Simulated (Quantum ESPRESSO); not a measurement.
How a calculation on Cd (P6_3/mmc, 4 atoms in the cell) responds to its settings

```
CELL_PARAMETERS angstrom
      3.14220     0.00000     0.00000
     -1.57110     2.72122     0.00000
      0.00000     0.00000    10.11005
ATOMIC_POSITIONS crystal
  Cd 0.00000 0.00000 0.00000
  Cd 0.00000 0.00000 0.50000
  Cd 0.33333 0.66667 0.25000
  Cd 0.66667 0.33333 0.75000
```

Base run A: LDA (PZ), GBRV 1.5 ultrasoft (LDA) pseudopotentials in Quantum ESPRESSO, self-consistent single point.

Its settings: ecutwfc = 40 Ry; ecutrho = 200 Ry; occupations = smearing; smearing = cold; degauss = 0.0036749 Ry; potentials = {Cd: cd_lda_v1.uspp.F.UPF}; K_POINTS = automatic 8 8 3 0 0 0; conv_thr = 1e-11 Ry; mixing_beta = 0.5.

The starting cell was generated: these elements placed on a structure prototype, without a prior relaxation; it need not be a known phase or ordering of this composition. In the base run, with a pressure of about -5 GPa the cell is away from its equilibrium volume at this level.

ΔF is the free energy per atom less that of run A. The k-mesh of run A isn't converged: a 10 10 3 mesh moves the free energy by about 14 meV/atom, so smaller changes between runs say little about the converged metal. With cold smearing, TS is a smearing term and no physical entropy, and it can be negative. 

Run A gave: pressure (GPa) -5.28; TS (meV/atom) 0.5; k-points 20.

Runs:
- B: degauss, K_POINTS = 0.002205 Ry, automatic 6 6 2 0 0 0
- C: degauss, K_POINTS = 0.0073499 Ry, automatic 6 6 2 0 0 0
- D: degauss, K_POINTS = 0.02205 Ry, automatic 6 6 2 0 0 0
- E: degauss, K_POINTS = 0.002205 Ry, automatic 7 7 2 0 0 0
- F: degauss, K_POINTS = 0.0073499 Ry, automatic 7 7 2 0 0 0
- G: degauss, K_POINTS = 0.02205 Ry, automatic 7 7 2 0 0 0
- H: degauss, K_POINTS = 0.002205 Ry, automatic 8 8 3 0 0 0
- I: degauss, K_POINTS = 0.0073499 Ry, automatic 8 8 3 0 0 0
- J: degauss, K_POINTS = 0.02205 Ry, automatic 8 8 3 0 0 0
- K: degauss, K_POINTS = 0.002205 Ry, automatic 10 10 3 0 0 0
- L: degauss, K_POINTS = 0.0073499 Ry, automatic 10 10 3 0 0 0
- M: degauss, K_POINTS = 0.02205 Ry, automatic 10 10 3 0 0 0

What does run J change against A?

The free energy drops by 1.9 meV/atom and the pressure stays near -5.22 GPa while the zz stress (positive for compression) goes from -5.32 to -4.98 GPa.

What does run E change against A?

The free energy rises by 2.3 meV/atom and the pressure goes from -5.28 to -4.42 GPa.

| run | ΔF (meV/atom) | pressure (GPa) | TS (meV/atom) | k-points |
|---|---|---|---|---|
| A | 0.00 | -5.28 | 0.5 | 20 |
| B | 63.5 | -4.60 | 0.1 | 14 |
| C | 63.8 | -4.60 | 0.1 | 14 |
| D | 65.3 | -4.58 | -4.6 | 14 |
| E | 2.3 | -4.42 | -0.1 | 16 |
| F | 2.4 | -4.42 | 0.3 | 16 |
| G | 1.73 | -4.54 | 2.2 | 16 |
| H | 0.20 | -5.27 | 0.3 | 20 |
| I | -0.43 | -5.28 | 0.9 | 20 |
| J | -1.86 | -5.22 | 0.9 | 20 |
| K | 14.5 | -4.63 | 0.1 | 28 |
| L | 14.3 | -4.64 | 0.2 | 28 |
| M | 14.6 | -4.63 | 2.2 | 28 |
